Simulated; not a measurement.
Consider BP in the zinc blende structure (space group F-43m, No. 216; a = 4.548 Å). Axes: x, y, z lie along the cube axes.

Method: plane-wave PAW DFT at the PBE level (unnamed code 420 eV), without spin-orbit coupling.

It is then changed as follows: uniaxial strain ε_xx = −1.91 %, all other strain components held at zero; the atoms relax in the strained cell.

Predict the stress tensor and what it implies for the stiffness.

Stress of the strained cell less that of the base (GPa, compression positive):
```
   6.62    0.00    0.00
   0.00    1.54    0.00
   0.00    0.00    1.54
```

Then −Δσ_ii/ε with ε = -0.0191 gives secant stiffness values (nonlinear terms included at this strain): C11 ≈ 346 GPa, C12 ≈ 81 GPa and C13 ≈ 81 GPa.

As a check, the harmonic strain energy −½ V₀ Δσ:ε is 4.6 meV/atom; the computed energy rise is 4.6 meV/atom.

No phonon test of stability was made.
